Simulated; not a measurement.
**C under a change: uniaxial strain ε_zz = +1.50 %**

Consider C in the diamond structure (space group Fd-3m, No. 227; a = 3.572 Å). Axes: x, y, z lie along the cube axes.

Modification: uniaxial strain ε_zz = +1.50 %, all other strain components held at zero, atoms relaxed at fixed cell.

All numbers come from PBE, no SOC. Γ-centred 16×16×16 mesh, Fermi–Dirac width 0.05 eV.

The volume per atom goes up by 0.09 Å³ to 5.78 Å³ and the space group goes from Fd-3m (No. 227) to I4_1/amd (No. 141). The shortest interatomic distance rises by 0.0078 Å to 1.554 Å and the energy goes up by 4.1 meV/atom. The pressure (mean of the normal stresses, compression positive) goes from zero to -6.26 GPa and the band gap drops by 0.22 eV, from 4.13 eV to 3.91 eV. The gap character comes out as indirect, Γ → Γ–X (75 % along) and the smallest direct gap shrinks by 0.17 eV (5.58 eV → 5.41 eV). The electron mass changes from 1.7 mₑ along k, 0.29 mₑ across (off the special points) to 1.5 mₑ along k, 0.29 mₑ across (off the special points) and the valence-band top at Γ (three highest levels, from the VBM) goes from 0.00, 0.00, 0.00 eV to 0.00, 0.00, -0.23 eV. The valley order (the lowest conduction-band minima on the path, energy above the VBM, named in the base's zone) changes from a point along ⟨100⟩, about 1.2 Å⁻¹ from Γ 4.13 eV to a point along [100], about 1.3 Å⁻¹ from Γ 3.91 eV; a point along [001], about 1.3 Å⁻¹ from Γ 4.26 eV and the stress (xx, yy, zz, yz, xz, xy; compression positive) is (-1.66, -1.66, -15.44, 0.00, 0.00, 0.00) GPa.

Masses are band curvatures over ±0.01 Å⁻¹ around the edge. Along k means along the line from Γ to the band edge. No phonon test of stability was made. k-point labels follow each cell's own Brillouin zone.
